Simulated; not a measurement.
All values below come from PBE (plane waves to 420 eV, PAW).

Plane-averaged electrostatic potential energy along the normal, in eV from the Fermi level, for Cu on the 1x1 (101) (indexed on the two-atom tetragonal cell) surface of TiAl (cut with top plane Al + Ti), one in a 2x1 cell, started at the site 'hollow Al-Ti-Ti over Al at depth 4.7 Å':

```csv
z (Å),V (eV)
5.20,4.30
5.49,4.29
5.78,4.29
6.07,4.28
6.36,4.27
6.64,4.24
6.93,4.19
7.22,4.08
7.51,3.86
7.80,3.42
8.09,2.58
8.38,0.99
8.67,-2.04
8.96,-6.28
9.24,-9.12
9.53,-10.15
9.82,-9.44
10.11,-6.44
10.40,-2.18
10.69,-0.44
10.98,-2.15
11.27,-6.35
11.56,-9.34
11.84,-10.29
12.13,-9.44
12.42,-6.42
12.71,-2.13
13.00,-0.40
13.29,-2.06
13.58,-6.26
13.87,-9.31
14.16,-10.29
14.44,-9.47
14.73,-6.54
15.02,-2.30
15.31,-0.50
15.60,-2.20
15.89,-6.31
16.18,-9.45
16.47,-10.15
16.76,-9.00
17.04,-6.19
17.33,-2.39
17.62,-0.10
17.91,-0.11
18.20,-0.48
18.49,-0.27
18.78,0.77
19.07,2.36
19.36,3.28
19.64,3.60
19.93,3.75
20.22,3.82
20.51,3.85
20.80,3.87
21.09,3.88
21.38,3.88
21.67,3.89
21.96,3.89
22.24,3.89
22.53,3.89
22.82,3.89
```

Model: 17-atom slab, 7.1 Å thick at the start under the adsorbate (thin: gaps and levels are the slab's own), 5x6x1 mesh, Fermi-Dirac 0.1 eV, dipole correction, 8 atoms held, the rest relaxed; start symmetry kept, larger cells not searched; no spin, no spin-orbit, no U, no dispersion correction. At the end it is bonded to Al + 2 Ti. In PBE it is, or lies within 0.03 eV of, the lowest of the starts that converged.

Question: The surface cell has an area of 27.99 Å². What dipole along the normal does the step between the two vacuum levels imply?

Answer: the top vacuum level lies 0.41 eV below the bottom one; p = −ε₀ A ΔV (ε₀ = 0.005526 e/(V·Å)) gives 0.06 e·Å a cell.
